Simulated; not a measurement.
**BaZrO3, response to strain**

The reference is BaZrO$_{3}$ in the cubic perovskite structure (space group Pm-3m, No. 221).

```
BaZrO3
1.0
    4.22716     0.00000     0.00000
    0.00000     4.22716     0.00000
    0.00000     0.00000     4.22716
Ba Zr O
1 1 3
Direct
  0.00000   0.00000   0.00000
  0.50000   0.50000   0.50000
  0.50000   0.00000   0.50000
  0.00000   0.50000   0.50000
  0.50000   0.50000   0.00000
```

Cartesian axes are those of the cell as printed.

Strains are applied to the cell and any free atomic positions relax; under biaxial strain the out-of-plane vector relaxes too.

Level of theory: Kohn–Sham DFT with the PBE functional, run with PAW and 420 eV plane waves, scalar-relativistic without spin-orbit coupling.

Notes on the quantities. energy relative to the base: free energy F.

```tsv
biaxial strain, plane normal [111], relaxed out of plane (%)	energy relative to the base (meV/atom)
0	0.0
0.5	?
1	2.6
1.5	5.9
2	10.5
2.5	16.3
```

Task: Fit ΔE = Aε² + Bε³ (ε in %) to the rows shown and predict the withheld row.

Result: Least squares on the printed values gives A = 2.65 and B = -0.015 meV/atom (largest residual 0.0 meV/atom); this predicts 0.7 meV/atom, and the run gives 0.6 meV/atom, in agreement.

Whether these cells are dynamically stable was not tested.
